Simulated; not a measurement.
Consider PbF₂ in the fluorite structure (space group Fm-3m, No. 225; a = 6.001 Å).

Method: PBE, no spin-orbit coupling.

For the base:

- Shortest interatomic distance = 4.910 bohr
- Valley order = X along ⟨100⟩ 4.42 eV; L along ⟨111⟩ 5.03 eV; a point along ⟨110⟩, about 0.6 Å⁻¹ from Γ 5.40 eV

One thing is altered: a hydrostatic pressure of 4.5 GPa.

**Question.** Estimate the effect on the mean gap deformation potential ΔEg/Δln V, shortest interatomic distance and valley order.

**Answer.** The mean gap deformation potential ΔEg/Δln V amounts to +0.1 eV; the shortest interatomic distance drops by 0.095 bohr, from 4.910 bohr to 4.815 bohr; the valley order (the lowest conduction-band minima on the path, energy above the VBM, named in the base's zone) goes from X along ⟨100⟩ 4.42 eV; L along ⟨111⟩ 5.03 eV; a point along ⟨110⟩, about 0.6 Å⁻¹ from Γ 5.40 eV to X along ⟨100⟩ 4.41 eV; L along ⟨111⟩ 5.02 eV; a point along ⟨110⟩, about 0.6 Å⁻¹ from Γ 5.40 eV.

Spin-orbit coupling, missing from the scalar runs, can matter with Pb. Load acts through the strain it causes; cell and atoms are relaxed under it. The fluorite structure is kept under load, though real PbF₂ turns to the cotunnite structure under pressure; stability against distortions was not tested.
